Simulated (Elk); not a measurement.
## Worked example: self-consistent single point of HfSi2 (Cmcm, 6 atoms in the cell) in Elk

Method: PBE, all-electron FP-LAPW, Elk's shipped species files, APW+lo basis with extra local orbitals (Elk).

This input was run:

```
tasks
  0

xctype
  20

rgkmax
  7.5

gmaxvr
  16.0

nxlo
  2

lorbcnd
  .true.

rmtscf
  0.97

lmaxi
  3

stype
  0

swidth
  0.00499791

scale
  1.889726125

avec
    1.8441770000   -7.3791190000    0.0000000000
    1.8441770000    7.3791190000    0.0000000000
    0.0000000000    0.0000000000    3.6902040000

sppath
  'species/'

atoms
  2   : nspecies
  'Hf.in'   : spfname
  2   : natoms; atposl, bfcmt below
  0.8942600000  0.1057400000  0.2500000000    0.0 0.0 0.0
  0.1057400000  0.8942600000  0.7500000000    0.0 0.0 0.0
  'Si.in'   : spfname
  4   : natoms; atposl, bfcmt below
  0.2502100000  0.7497900000  0.2500000000    0.0 0.0 0.0
  0.7497900000  0.2502100000  0.7500000000    0.0 0.0 0.0
  0.4471700000  0.5528300000  0.7500000000    0.0 0.0 0.0
  0.5528300000  0.4471700000  0.2500000000    0.0 0.0 0.0

ngridk
  7 7 7
```

Log, with long lists cut:

```
│ Elk code version 10.2.4 │

All units are atomic (Hartree, Bohr, etc.)

│ Ground-state run starting from atomic densities │

Lattice vectors :
   3.484989456      -13.94451395       0.000000000
   3.484989456       13.94451395       0.000000000
   0.000000000       0.000000000       6.973474905

Unit cell volume      :    677.7727247
Brillouin zone volume :   0.3659784533

Muffin-tin inner radius fraction :   0.1000000000E-01

Nuclei treated as point charges

Species :    1 (Hf)
 parameters loaded from : Hf.in
 name : hafnium
 nuclear charge    :   -72.00000000
 electronic charge :    72.00000000
 atomic mass :    325367.3656
 muffin-tin radius :    2.716000000
 number of radial points in muffin-tin :    697
 atomic positions (lattice), magnetic fields (Cartesian) :
   1 :   0.39426000  0.10574000  0.25000000    0.00000000  0.00000000  0.00000000
   2 :  -0.39426000 -0.10574000 -0.25000000    0.00000000  0.00000000  0.00000000

Species :    2 (Si)
 parameters loaded from : Si.in
 name : silicon
 nuclear charge    :   -14.00000000
 electronic charge :    14.00000000
 atomic mass :    51196.73454
 muffin-tin radius :    2.134000000
 number of radial points in muffin-tin :    397
 atomic positions (lattice), magnetic fields (Cartesian) :
   1 :  -0.24979000 -0.25021000  0.25000000    0.00000000  0.00000000  0.00000000
   2 :   0.24979000  0.25021000 -0.25000000    0.00000000  0.00000000  0.00000000
   3 :  -0.05283000 -0.44717000 -0.25000000    0.00000000  0.00000000  0.00000000
   4 :   0.05283000  0.44717000  0.25000000    0.00000000  0.00000000  0.00000000

Total number of atoms per unit cell :    6

Spin treatment :
 spin-unpolarised

Number of Bravais lattice symmetries :    8
Number of crystal symmetries         :    8
Crystal has inversion symmetry
Real symmetric eigensolver will be used

k-point grid :      7     7     7
k-point offset :    0.000000000       0.000000000       0.000000000
   [... lines left out ...]
 potential will be trimmed for |G| > 2 gkmax
Constant for pseudocharge density :   11
Radial integration step length :    4

G-vector grid sizes :     75    75    36
Number of G-vectors :    46877

Maximum angular momentum used for
 APW functions                      :    8
 outer part of muffin-tin           :    6
 inner part of muffin-tin           :    3

Total nuclear charge    :   -200.0000000
Total core charge       :    132.0000000
Total valence charge    :    68.00000000
Total excess charge     :    0.000000000
Total electronic charge :    200.0000000

Effective Wigner radius, rₛ :   0.9317981151

Number of empty states         :   24
Total number of valence states :   58
Total number of core states    :  132

Conduction state local-orbitals added automatically
Total number of local-orbitals :  452

Exchange-correlation functional :     20     0     0
 Perdew-Burke-Ernzerhof, Phys. Rev. Lett. 77, 3865 (1996)
 gradient requirement :    1
 generalised gradient approximation (GGA)

Smearing type :    0
 Gaussian
Smearing width :   0.4997910000E-02
Effective electronic temperature (K) :    1578.215154

Mixing type :    3
 Broyden mixing, J. Phys. A: Math. Gen. 17, L317 (1984)

Kohn-Sham potential initialised from atomic data
│ Self-consistent loop started │
│ Loop number : 1 │
 total energy                :     -31347.6404627
│ Loop number : 2 │
 total energy                :     -31348.4420556
RMS change in Kohn-Sham potential (target) :   0.4144526171     (  0.1000000000E-05)
Absolute change in total energy (target)   :   0.8015929389     (  0.1000000000E-03)
│ Loop number : 3 │
 total energy                :     -31347.3091531
RMS change in Kohn-Sham potential (target) :   0.3981422376     (  0.1000000000E-05)
Absolute change in total energy (target)   :   0.9325042536     (  0.1000000000E-03)
│ Loop number : 4 │
 total energy                :     -31353.4044451
RMS change in Kohn-Sham potential (target) :   0.2192475973     (  0.1000000000E-05)
Absolute change in total energy (target)   :    5.862165954     (  0.1000000000E-03)
│ Loop number : 5 │
 total energy                :     -31353.6535267
RMS change in Kohn-Sham potential (target) :   0.7003735392E-01 (  0.1000000000E-05)
Absolute change in total energy (target)   :    1.714623031     (  0.1000000000E-03)
   [... lines left out ...]
Absolute change in total energy (target)   :   0.1263120525E-02 (  0.1000000000E-03)
│ Loop number : 13 │
 total energy                :     -31356.3227580
RMS change in Kohn-Sham potential (target) :   0.2016306895E-05 (  0.1000000000E-05)
Absolute change in total energy (target)   :   0.8197847674E-03 (  0.1000000000E-03)
│ Loop number : 14 │
 total energy                :     -31356.3229231
RMS change in Kohn-Sham potential (target) :   0.2857134803E-06 (  0.1000000000E-05)
Absolute change in total energy (target)   :   0.3700183806E-03 (  0.1000000000E-03)
│ Loop number : 15 │
 total energy                :     -31356.3229414
RMS change in Kohn-Sham potential (target) :   0.1332313041E-06 (  0.1000000000E-05)
Absolute change in total energy (target)   :   0.1107853896E-03 (  0.1000000000E-03)
│ Loop number : 16 │
 total energy                :     -31356.3229248
RMS change in Kohn-Sham potential (target) :   0.3424847245E-07 (  0.1000000000E-05)
Absolute change in total energy (target)   :   0.1114176848E-04 (  0.1000000000E-03)
Convergence targets achieved

│ Loop number : 17 │

Energies :
 Fermi                       :     0.374093792375
 sum of eigenvalues          :     -19087.0835457
 electron kinetic            :      34940.5841878
 core electron kinetic       :      33840.6142344
 Coulomb                     :     -65593.0294939
 Coulomb potential           :     -53108.6640894
 nuclear-nuclear             :     -2218.89415298
 electron-nuclear            :     -73639.6065924
 Hartree                     :      10265.4712515
 Madelung                    :     -39038.6974492
 xc potential                :     -919.003644074
 exchange                    :     -693.025300056
 correlation                 :     -10.8523184166
 total energy                :     -31356.3229246

Density of states at Fermi energy :    30.16844344
 (states/Hartree/unit cell)

Estimated indirect band gap :   0.2794018267E-02
 from k-point     62 to k-point     47
Estimated direct band gap   :   0.6482510139E-02
 at k-point     25

Charges :
 core                        :    132.0000000
 valence                     :    68.00000000
 interstitial                :    10.91270973
 muffin-tins (core leakage)
  species :    1 (Hf)
   atom    1                 :    70.36491382     (  0.6355066020E-06)
   atom    2                 :    70.36491382     (  0.6355066020E-06)
  species :    2 (Si)
   atom    1                 :    12.03534151     (  0.1849298548E-02)
   atom    2                 :    12.03534151     (  0.1849298548E-02)
   atom    3                 :    12.14338980     (  0.1890710523E-02)
   atom    4                 :    12.14338980     (  0.1890710523E-02)
 total in muffin-tins        :    189.0872903
 total calculated charge     :    199.9760741
 total charge                :    200.0000000
 error                       :   0.2392593246E-01

│ Self-consistent loop stopped │
```

The run converged in 17 iterations. The count includes the last loop, which Elk runs after its targets are met.

The starting cell comes from a database of computed structures (which also holds hypothetical and non-ambient phases and stackings), without a prior relaxation at this level. Its lattice was rescaled by a random factor within 2.5 % of one. Spin-orbit coupling is off. Values depend on the basis (sphere radii, cutoffs, local orbitals), which need not be converged. The log's line on a gap gives a spacing of levels on this mesh, which the program prints for metals too.

Cost on one core of a shared machine: roughly 6 min.
